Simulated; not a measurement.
A geometry from early in the relaxation of a constructed model of the (111)A surface of zinc-blende InSb, In-terminated, 2x2 O adatom at H3 (bottom of the slab: 3 H on 4 bottom sites).

Host crystal: zinc-blende InSb, a metal or without a clear band gap (PBE, scalar-relativistic without spin-orbit coupling).

```
CELL_PARAMETERS angstrom
      9.38685     0.00000     0.00000
     -4.69342     8.12925     0.00000
      0.00000     0.00000    31.50000
ATOMIC_POSITIONS crystal
  Sb 0.00000 0.00000 0.31605
  Sb 0.50000 0.00000 0.31605
  Sb 0.00000 0.50000 0.31605
  Sb 0.50000 0.50000 0.31605
  In 0.33333 0.16667 0.34646
  In 0.83333 0.16667 0.34646
  In 0.33333 0.66667 0.34646
  In 0.83333 0.66667 0.34646
  Sb 0.33333 0.16667 0.43770
  Sb 0.83333 0.16667 0.43770
  Sb 0.33333 0.66667 0.43770
  Sb 0.83333 0.66667 0.43770
  In 0.16667 0.33333 0.46812
  In 0.66667 0.33333 0.46812
  In 0.16667 0.83333 0.46812
  In 0.66667 0.83333 0.46812
  Sb 0.16667 0.33333 0.55936
  Sb 0.66667 0.33333 0.55936
  Sb 0.16667 0.83333 0.55936
  Sb 0.66667 0.83333 0.55936
  In 0.00000 0.00000 0.58977
  In 0.50000 0.00000 0.58977
  In 0.00000 0.50000 0.58977
  In 0.50000 0.50000 0.58977
  Sb 0.00000 0.00000 0.68102
  Sb 0.50000 0.00000 0.68102
  Sb 0.00000 0.50000 0.68102
  Sb 0.50000 0.50000 0.68102
  In 0.33333 0.16667 0.71143
  In 0.83333 0.16667 0.71143
  In 0.33333 0.66667 0.71143
  In 0.83333 0.66667 0.71143
  H  0.00000 0.00000 0.26018
  H  0.50000 0.00000 0.26018
  H  0.00000 0.50000 0.26018
  O  0.16667 0.33333 0.73982
```

Set-up: 36 atoms, 15.1 Å thick at the start with caps and adatoms; mesh 3x3x1; 0.025 eV smearing; dipole correction on; one frame; symmetry of the start imposed; spin-polarised, no spin-orbit, no U.

Problem. Which of the free atoms feel forces over three tenths of the largest with PBE, and what are they? Held atoms (counted from 1): 9, 10, 11, 12, 13, 14, 15, 16.

Solution. 

| atom | Fx (eV/Å) | Fy | Fz |
|---|---|---|---|
| In29 | -1.31 | 0.76 | -0.04 |
| In30 | 1.31 | 0.76 | -0.07 |
| In31 | 0.00 | -1.51 | -0.04 |
| Sb26 | 0.01 | 0.01 | 0.85 |
| In8 | -0.58 | -0.34 | -0.12 |
| In5 | 0.00 | 0.67 | -0.09 |
| In7 | 0.58 | -0.33 | -0.09 |
| H33 | -0.01 | 0.00 | 0.55 |
| H35 | 0.00 | -0.01 | 0.55 |
| H34 | 0.01 | 0.00 | 0.54 |
| O36 | 0.00 | 0.00 | -0.54 |
| In32 | 0.00 | 0.00 | -0.51 |
